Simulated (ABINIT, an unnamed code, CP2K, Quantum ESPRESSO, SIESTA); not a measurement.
## Code comparison for Ag₂O (Pn-3m, 6 atoms in the cell)

Self-consistent single point.

```yaml
crystal:
  lattice:
    - [4.84352, 0.00000, 0.00000]
    - [0.00000, 4.84352, 0.00000]
    - [0.00000, 0.00000, 4.84352]
  atoms:
    - { symbol: Ag, position: [0.75000, 0.25000, 0.75000] }
    - { symbol: Ag, position: [0.25000, 0.75000, 0.75000] }
    - { symbol: Ag, position: [0.75000, 0.75000, 0.25000] }
    - { symbol: Ag, position: [0.25000, 0.25000, 0.25000] }
    - { symbol: O, position: [0.00000, 0.00000, 0.00000] }
    - { symbol: O, position: [0.50000, 0.50000, 0.50000] }
```

All programs got the same cell, k-point mesh and kind of occupations (in the unnamed code's words: kpoints.mp_grid.grid = 5 5 5; scf.occupations.method = fermi_dirac; scf.occupations.width = 0.05 eV); potentials, basis and cutoffs are each program's usual ones.

| code | model | pressure (GPa) | k-points | cutoff |
|---|---|---|---|---|
| ABINIT | PBE, norm-conserving pseudopotentials (PseudoDojo nc-sr-05 PBE standard) | -1.30 | 10 | 84 Ry |
| CP2K | PBE, GPW, DZVP-MOLOPT-PBE-GTH basis, GTH-PBE potentials (POTENTIAL_UZH) | -0.20 | 63 | grid 500 Ry |
| Quantum ESPRESSO | PBE, PseudoDojo standard norm-conserving (PBE) pseudopotentials | -1.28 | 10 | 85 Ry |
| unnamed code | PBE, default PAW files | -1.55 | 10 | default |
| SIESTA | GGA PBE, numerical atomic orbitals DZP, PseudoDojo PBE standard norm-conserving potentials (rewritten from UPF to PSML) | -4.16 | 63 | grid 400 Ry |

No clean gap comes from ABINIT, CP2K, Quantum ESPRESSO, the unnamed code and SIESTA: levels at the Fermi energy touch, overlap or are partly filled at this smearing.

The spread over the programs that give each value: pressure within 3.96 GPa.

The starting cell has typed, rounded lattice constants, without a prior relaxation at this level. Its lattice was rescaled by a random factor within 2.5 % of one. On the unnamed code's run: The run gives no clean gap (levels at the Fermi energy touch, overlap or are partly filled at this smearing), which alone does not show that the compound is a metal.

### Question
Why do the programs differ, and what cannot be compared?

### Answer
Differences of this kind can come from the potentials, where these differ, and from what each basis and cutoff leave unconverged. The valence holds different numbers of electrons (ABINIT 88, CP2K 56, Quantum ESPRESSO 88, the unnamed code 88, SIESTA 88). The zero of total energies and Fermi levels follows the potentials and each program's conventions, so they are not compared here. CP2K and SIESTA use small atom-centred bases, whose incompleteness enters pressures, forces and empty levels differently from a plane-wave cutoff. The unnamed code's pressure is given at a fixed set of plane waves, as the other plane-wave codes print theirs; with its correction for the finite basis it is -1.28 GPa (the shift of 0.27 GPa shows how far the cutoff is from converged). The programs reduce the same mesh by symmetry to different extents, which changes the work and not the result. In the pressure, CP2K (by 1.10) and SIESTA (by 2.85) lie more than 1 GPa from the median of the plane-wave programs.

Left out of this page: GPAW and FLEUR (not drawn, or without a comparable value).

Keys are those of the unnamed code.
